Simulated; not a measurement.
Zinc-blende ZnO (F-43m, not the stable wurtzite phase), PBEsol with spin-orbit coupling, rigid bands: Condition of this run: hydrostatic pressure 2 GPa (the target of the relaxation). band gap 0.59 eV, N_c = 1.19e18 cm⁻³ and N_v = 8.36e19 cm⁻³ at 300 K, conductivity masses of 0.141 mₑ (electrons) and 1.78 mₑ (holes). Take k_BT = 0.02585 eV.

**Question.** Find the intrinsic carrier density and the intrinsic Fermi level.

**Answer.** n_i = √(N_c N_v) exp(−E_g/2k_BT) = 9.97e18 × exp(−11.41) = 1.1e14 cm⁻³. The level lies (k_BT/2) ln(N_v/N_c) = 55 meV from mid-gap (positive towards the conduction band). Each 0.1 eV added to the gap lowers n_i by a factor of 6.9.

**Question.** What thermal injection velocity √(2k_BT/πm) limits a ballistic channel?

**Answer.** 1.43e7 cm/s for electrons and 4.03e6 cm/s for holes, a ratio of √(m_h/m_e) = 3.55, for dilute carriers.

Rigid, parabolic bands with the computed gap, which PBEsol puts far below the measured gap of ZnO, so the true n_i is many orders of magnitude lower; masses take one relaxation time for all states.
